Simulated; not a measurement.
Starting structure for a constructed model of the (100) surface of fcc Al, a pseudomorphic layer of Si in the host's stacking (bottom of the slab: a bare face, its two planes held).

```yaml
crystal:
  lattice:
    - [2.85810, 0.00000, 0.00000]
    - [0.00000, 2.85810, 0.00000]
    - [0.00000, 0.00000, 27.50000]
  atoms:
    - { symbol: Al, position: [0.50000, 0.50000, 0.29142] }
    - { symbol: Al, position: [0.00000, 0.00000, 0.36491] }
    - { symbol: Al, position: [0.50000, 0.50000, 0.43840] }
    - { symbol: Al, position: [0.00000, 0.00000, 0.51189] }
    - { symbol: Al, position: [0.50000, 0.50000, 0.58538] }
    - { symbol: Al, position: [0.00000, 0.00000, 0.65887] }
    - { symbol: Si, position: [0.50000, 0.50000, 0.70858] }
```

Computed with PBE (plane waves to 420 eV, PAW).

Slab: 7 atoms, 11.5 Å thick at the start; k 13x13x1, smearing 0.1 eV, dipole-corrected; 2 atoms held, the rest relaxed; held to the start's symmetry, so lower structures may exist; no spin, no spin-orbit, no U. Held atoms (counted from 1): 1, 2.

Problem. Which atoms move most when this structure relaxes, how far, and what energy is gained?

Solution. the energy falls by 0.54 eV. It is one candidate, not shown to be the stable structure of the face. Moves over a fifth of the largest (Å, atoms counted from 1):

| atom | Δx | Δy | Δz |
|---|---|---|---|
| Si7 | 0.00 | 0.00 | 0.47 |

Path of the relaxation:

```tsv
step	E − E_final (eV)	largest force component (eV/Å)
1	0.540	2.234
2	0.212	1.303
3	0.003	0.110
4	0.001	0.094
5	0.000	0.018
6	0.000	0.017
```
